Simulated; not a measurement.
Formation energies of neutral defects against the elements (graphite for carbon, diatomic gases, S8), in bcc W (eV), each at one geometry relaxed with PBE and evaluated with PBE, r2SCAN. Cell and caveats: 54-site cell; 4×4×4 shifted k-points; no spin–orbit coupling; energies good to tenths of an eV; the relaxation kept the symmetry of the starting site.

```csv
defect,PBE,r2SCAN
B on the W site,2.85,3.19
Zn on the W site,0.94,1.04
Zr on the W site,0.03,-0.01
Mo on the W site,-0.01,-0.01
Ag on the W site,2.25,2.44
P on the W site,1.07,1.37
W vacancy,3.11,3.58
Cl on the W site,4.23,4.69
Nb on the W site,-0.34,-0.42
```

PBE less r2SCAN: over the 9 rows with both numbers (drawn at random from the settled rows of this host; unsettled states are left out), mean -0.19 eV, median -0.19 eV, mean size 0.22 eV, from -0.46 to 0.08 eV.
